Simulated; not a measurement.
System: tetragonal perovskite PbTiO3. Method: PBEsol (plane waves, PAW).

Run with plane-wave cutoff 520 eV, 6×6×6 k mesh, Fermi–Dirac smearing 0.01 eV, no spin polarisation, scalar-relativistic PAW data made under PBE.

Starting structure:

```xyz
5
Lattice="3.9000 0.0000 0.0000 0.0000 3.9000 0.0000 0.0000 0.0000 4.1500" Properties=species:S:1:pos:R:3 pbc="T T T"
Ti     1.9500     1.9500     2.2327
Pb     0.0000     0.0000     0.0000
O      1.9500     1.9500     0.4648
O      0.0000     1.9500     2.5398
O      1.9500     0.0000     2.5398
```

**Question.** Into what structure does the relaxation of cell and atoms lead at this level, with the symmetry of the start kept?

**Answer.** The volume grows by 0.7 %; final space group P4mm.
```xyz
5
Lattice="3.8594 0.0000 0.0000 0.0000 3.8594 0.0000 0.0000 0.0000 4.2657" Properties=species:S:1:pos:R:3 pbc="T T T"
Ti     1.9297     1.9297     2.2602
Pb     0.0000     0.0000    -0.0444
O      1.9297     1.9297     0.4992
O      0.0000     1.9297     2.6394
O      1.9297     0.0000     2.6394
```
